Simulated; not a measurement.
Base system: Ba in the bcc (W type) structure (space group Im-3m, No. 229; a = 5.024 Å; relaxed with 0.1 eV smearing). Axes: x, y, z lie along the cube axes.

Calculations: plane-wave PAW DFT at the PBE level (unnamed code 420 eV), scalar-relativistic without spin-orbit coupling.

Strains are applied to the cell and any free atomic positions relax.

One change was made to it. Results:

```csv
quantity,base,after
energy relative to the base (free energy F),0 meV/atom,+2.4 meV/atom
shortest interatomic distance,4.351 Å,4.302 Å
"pressure (mean of the normal stresses, compression positive)",0.0 GPa,0.0 GPa
```

Problem. Which change produced these results?
A. tensor shear ε_xy = +0.57 %
B. tensor shear ε_xy = +1.14 %
C. tensor shear ε_xy = +1.71 %
D. tensor shear ε_xy = +0.29 %
E. tensor shear ε_xy = +1.43 %

Solution. C, tensor shear ε_xy = +1.71 %. For comparison, the shortest interatomic distance in the other runs: tensor shear ε_xy = +1.14 % gives 4.318 Å; tensor shear ε_xy = +0.57 % gives 4.335 Å; tensor shear ε_xy = +0.29 % gives 4.343 Å; tensor shear ε_xy = +1.43 % gives 4.310 Å.

Stability against distortions was not tested.
